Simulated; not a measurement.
**Ce_Al (corundum host)**

All values below come from PBE, PAW (plane waves to 420 eV). The supercell holds 120 host sites (2×2×1 repeats of a cell of 30 atoms), with a 2×2×2 Γ-centred k-point sampling for the final energies. Site at the start: the Al site. Energies of charged states are corrected for periodic images (point charge plus alignment at distant sites). Dielectric constants: PBE linear response of the host. Host gap at this level: 5.85 eV. Finite-size and sampling errors can reach tenths of an eV here. The semilocal functional narrows the gap, so deep levels can fall outside it. Spin–orbit coupling is left out, and no Hubbard U is applied to the open shells. Each state is the lowest found from its start.

Formation energies E_f are given with the Fermi level at the valence-band maximum. Chemical conditions: Al-rich (Δμ(Al) = 0.00 eV, Δμ(Ce) = -1.64 eV, bounded by CeAl3 (Cmcm); only phases computed here count, gases as isolated molecules at 0 K); O-rich (Δμ(Al) = -7.45 eV, Δμ(Ce) = -10.30 eV, bounded by ceria; only phases computed here count, gases as isolated molecules at 0 K). Reference phases: Al: fcc Al, Ce: fcc Ce.

Charges with a result: +2, +1, 0, −1. Others weren't obtained, and one of them could lie lower, also by skipping a charge.

```tsv
charge	moment (μB)	point group	largest move off a lattice site (Å)	image correction with alignment (eV)	E_f, Al-rich (eV)	E_f, O-rich (eV)
+2†	0.9	–	0.36	1.21	–	–
+1	not spin-polarised	C3	0.35	0.47	1.37	2.58
0	1.0	C3	0.47	0.00	4.77	5.98
−1*	not spin-polarised	–	0.53	–	–	–
```

* In this run the carrier isn't localised at the defect: at charge −1 electrons occupy the conduction band. Only a start without spin was tried at this charge. A spin-polarised state with two 4f electrons on Ce could lie lower, so no level is given.

† Not settled in this cell, so no level is given: charge +2: a level filled in part, carriers not clearly localised, level within 0.1 eV of a band edge or past it.

Point groups are those of the whole cell at tolerances of 0.03 and 0.1 Å ("near" where only the looser one holds); none is given for unsettled states.

Transition levels above the valence-band maximum: ε(+1/0) = 3.40 eV. With a charge missing or unsettled, these needn't be thermodynamic levels.

Flagged in the runs: a host whose relaxation on this sampling wasn't shown to rest, a strain field that reaches the edge of the cell.

All states together cost around 3 core-hours (rough).
